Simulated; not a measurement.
The starting structures come from a database of crystals and need not be the phases stable at ambient conditions.

Here is the system:

```xyz
4
Lattice="4.1681 0.0000 0.0000 0.0000 6.8400 0.0000 2.0841 0.0000 3.6097" Properties=species:S:1:pos:R:3 pbc="T T T"
In     4.1681     3.4186     2.4065
In     2.0841     6.8386     1.2032
P      4.1681     0.8564     2.4065
P      2.0841     4.2764     1.2032
```

Space group of this cell: P6_3mc, wurtzite. The cell is taken as given.

Calculation: r2SCAN (plane waves, PAW).

The current runs along the normal of the first two printed vectors; no spin-orbit coupling. Scaled by the factor s: both lengths across the current (ions clamped). Meshes 8×6×8 and 8×6 across the current in all rows.

```
s     mean pressure (GPa)  slowest mid-gap decay constant κ (1/Å)
----  -------------------  --------------------------------------
0.98                  3.2                                   0.092
1.00                  0.1                                   0.076
1.02                 -2.4                                       ?
```

Question: Take the slope of the slowest mid-gap decay constant κ against ln s from the two given rows, extrapolate to s = 1.02, and say what the run there gives.

Answer: Slope = (0.092 − 0.076) / ln 0.98 = -0.792 1/Å. The line gives 0.076 + (-0.792) × ln 1.02 = 0.060 1/Å. The run gives 0.059 1/Å, which agrees with the line within the rounding of the table: κ is close to linear in ln s over this range.
